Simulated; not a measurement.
Terminations of the (111) surface of silicon, measured from the surface 'H on every dangling bond'. Atoms come from or go to: B: alpha boron, C: graphite, Cl: ½ Cl2(g), F: ½ F2(g), Ge: germanium, H: ½ H2(g), N: ½ N2(g), Si: silicon. ΔE is the energy of forming the row's surface from that one (negative: more stable at these reservoirs); the vacuum level's shift is aligned on the shared bottom. No zero-point or thermal terms. These are constructed structures in small cells; real faces may alloy, dewet or reconstruct in larger ones, and not all known structures of the face are among them. Slabs of about 12 Å, Fermi-Dirac smearing of 0.025 eV. Bottom of the slabs: built like the top, H on every dangling bond, free. Relaxed from the named starts with such symmetry as they have, on meshes of like density; energies extrapolated to zero smearing; spin only where a row says so; no spin-orbit coupling, no U. Brackets mark spin-polarised runs, whose order is one that fits the cell. A dash marks a value that is undefined for that row (no clear gap, or no work function of a gapped slab) or was not read reliably on its mesh.

The numbers are results of PBE (plane waves to 420 eV, PAW), not measurements.

| surface | atoms added per 1x1 | ΔE per 1x1 (eV) | slab gap (eV) | shift of the vacuum level (eV) |
|---|---|---|---|---|
| Ge on one of 1 atoms of the third shell, Cl on every dangling bond | +1 Cl, +1 Ge, -1 H, -1 Si | -1.43 | ___ | 1.12 |
| B on one of 1 atoms under the surface, no caps | +1 B, -1 H, -1 Si | ___ | – | -0.38 |
| F on every dangling bond | +1 F, -1 H | -3.57 | 0.89 | 1.95 |
| C on one of 1 surface atoms, Cl on every dangling bond | +1 C, +1 Cl, -1 H, -1 Si | 2.08 | – | 0.97 |
| Ge on all atoms bonded under the surface atoms, no caps [spin, 1.0 μB a cell] | +1 Ge, -1 H, -1 Si | 1.24 | ___ | 0.25 |
| C on one of 1 surface atoms, H on every dangling bond | +1 C, -1 Si | 1.96 | – | -0.79 |
| H on every dangling bond | none | 0.00 | 1.00 | 0.00 |
| NH2 on every dangling bond | +1 H, +1 N | -1.04 | 0.83 | -0.90 |

Task: Fill in the missing entries.

Result: 
- Ge on one of 1 atoms of the third shell, Cl on every dangling bond, slab gap (eV): 0.87
- B on one of 1 atoms under the surface, no caps, ΔE per 1x1 (eV): 1.73
- Ge on all atoms bonded under the surface atoms, no caps [spin, 1.0 μB a cell], slab gap (eV): 0.23
